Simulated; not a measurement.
**Thickness series in GaSe**

The reference is GaSe in the beta-GaS type structure (space group P6_3/mmc, No. 194; a = 3.705 Å, c = 15.508 Å; layered, stacked along the Cartesian z axis).

Free-standing slabs (4 atom(s) a layer) normal to the stacking axis with 15 Å of vacuum; in-plane cell relaxed.

The values are results of PBEsol-D3(BJ) (PAW; 420 eV plane waves; no spin-orbit coupling), not measurements.

Before the change:

* **Band gap**: 0.82 eV

**Question.** The aim is a band gap between 1.58 eV and 1.71 eV. Which of these changes reaches it?
(A) 1 layer
(B) 2 layers
(C) 3 layers

**Answer.** B, 2 layers. It gives 1.64 eV; 3 layers gives 1.31 eV; 1 layer gives 2.32 eV. Changes not listed may reach it too

Stability against distortions was not tested.
